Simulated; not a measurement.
Start from CdSe in the zinc blende structure (space group F-43m, No. 216; a = 6.196 Å). Axes: x, y, z lie along the cube axes.

Method: PBE, PAW, 420 eV (no spin-orbit coupling).

Modification: tensor shear ε_xz = +3.38 % (engineering shear γ = 0.0676), atoms relaxed at fixed cell.

Question: Predict the stress tensor and what it implies for the stiffness.

Answer: Stress of the strained cell less that of the base (GPa, compression positive):
```
  -0.01    0.00   -1.47
   0.00   -0.04    0.00
  -1.47    0.00   -0.01
```

Then −Δσ/γ with γ = 2ε = 0.0676 gives secant stiffness values (nonlinear terms included at this strain): C55 ≈ 22 GPa.

As a check, the harmonic strain energy −½ V₀ Δσ:ε is 9.2 meV/atom; the computed energy rise is 9.2 meV/atom.

Whether these cells are dynamically stable was not tested.
